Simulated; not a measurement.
Input:

```yaml
crystal:
  lattice:
    - [2.74148, 1.58279, 2.23845]
    - [-2.74148, 1.58279, 2.23845]
    - [0.00000, -3.16559, 2.23845]
  atoms:
    - { symbol: Ba, position: [0.99422, 0.99422, 0.99422] }
    - { symbol: Ti, position: [0.49421, 0.49421, 0.49421] }
    - { symbol: O, position: [0.49422, 0.99422, 0.49422] }
    - { symbol: O, position: [0.49422, 0.49422, 0.99422] }
    - { symbol: O, position: [0.99422, 0.49422, 0.49422] }
```

Method: PBEsol with spin-orbit coupling, rigid bands (plane waves, PAW). Condition of this run: hydrostatic pressure 15 GPa with spin-orbit coupling (the target of the relaxation). How the cell was made: cell and atoms relaxed with PBEsol, then loaded as said.

Task: What conductivity effective mass do dilute holes have at 300 K?

Result: 1.03 mₑ.

Task: Predict the electron conductivity mass (n e² τ/σ) at 300 K, by direction if it differs.

Result: 0.64 mₑ.

Task: And the band gap?

Result: 1.87 eV at this level; semilocal functionals usually fall short of the measured gap.

Rigid bands, one relaxation time for all states, no polarons.

BaTiO3 under load (space group Pm-3m) is not the form stable at room temperature and pressure; it is a metastable, high-pressure, high- or low-temperature or hypothetical form.
